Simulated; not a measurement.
CuI under load (space group P6_3mc), PBEsol with spin-orbit coupling, rigid bands run with an electronic-structure code. Condition of this run: hydrostatic pressure 2 GPa (the target of the relaxation). Band gap 1.15 eV, N_c = 1.47e18 cm⁻³ and N_v = 1.27e19 cm⁻³ at 300 K, conductivity masses along x (a = (4.13, 0.00, 0.00) Å; b = (-2.07, 3.58, 0.00) Å; c = (0.00, 0.00, 6.82) Å) of 0.162 mₑ (electrons) and 0.584 mₑ (holes). Take k_BT = 0.02585 eV.

Q: Find the intrinsic carrier density and the intrinsic Fermi level.

A: n_i = √(N_c N_v) exp(−E_g/2k_BT) = 4.32e18 × exp(−22.24) = 9.5e8 cm⁻³. The level lies (k_BT/2) ln(N_v/N_c) = 28 meV from mid-gap (positive towards the conduction band). Each 0.1 eV added to the gap lowers n_i by a factor of 6.9.

Q: A film of it is 5 nm thick, with its normal along the direction named. Estimate the confinement energies in an infinite well.

A: ħ²π²/(2m t²) = 0.376 eV·nm²/(m/mₑ × t²) gives 92.8 meV for electrons and 25.8 meV for holes, so the gap would widen to about 1.27 eV. Finite barriers and nonparabolic bands lower this, and with several valleys or bands the heaviest mass along the normal sets the lowest level, not this average.

Q: What thermal injection velocity √(2k_BT/πm) limits a ballistic channel along the direction named?

A: 1.34e7 cm/s for electrons and 7.04e6 cm/s for holes, a ratio of √(m_h/m_e) = 1.90, for dilute carriers.

Rigid bands with the computed gap; masses take one relaxation time for all states.
